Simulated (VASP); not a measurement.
## ZnS: shear stress against shear

ZnS (wurtzite, P6_3mc, 19.215 Å³/atom and stress up to 0.29 GPa in the relaxed cell, c along z) under an engineering shear γ in the xy plane. PBEsol in VASP (plane waves, PAW), 480 eV, 12×12×6 Γ-centred mesh, Gaussian smearing 0.05 eV; ions are relaxed, or left where forces stay under 0.02 eV/Å, within the symmetry of each cell. Stress is positive for a compressed cell.

Here s stands for strain and y for shear stress.

| strain (%) | shear stress (GPa) |
|---|---|
| 0.00 | 0.00 |
| 0.50 | -0.17 |
| 1.00 | -0.35 |
| 1.50 | -0.51 |
| 3.00 | ? |

Q: Using a straight line, estimate the missing y at s = 3.00 from the other rows, showing the fit.

A: Means: s 0.75000, y -0.258. About the means, the sum of products is -0.42750 and the sum of squares of s is 1.2500; the slope is their ratio. Least squares gives y = -0.001 - 0.3420·s. Residuals (row less fit): 0.001, 0.002, -0.007, 0.004; standard error 0.006 (degrees of freedom: 2). The slope gives the elastic constant C66 = 34.2 ± 0.5 GPa (± standard error of the fit, which holds the terms cut off). At the withheld row, y = -0.001 - 0.3420 × 3.0 = -1.027 GPa. The calculation gives -0.99 GPa, 0.037 GPa above the prediction (3.7 % of the range of y in the table). The row lies outside the fitted rows, so this is an extrapolation. The scatter of the fitted rows lies at the last printed digit.

A polynomial of degree 3 through the 6 other runs of the series gives -1.01 there. ZnS is here the high-temperature form. Rows are the converged runs of the series near zero and its far end, less any whose ions stayed unrelaxed beside relaxed ones; series whose fitted rows scatter by over a few per cent of the range, as at a crossing or softening among them, aren't shown in this form. Most that stay on the fit to the last digits aren't either.
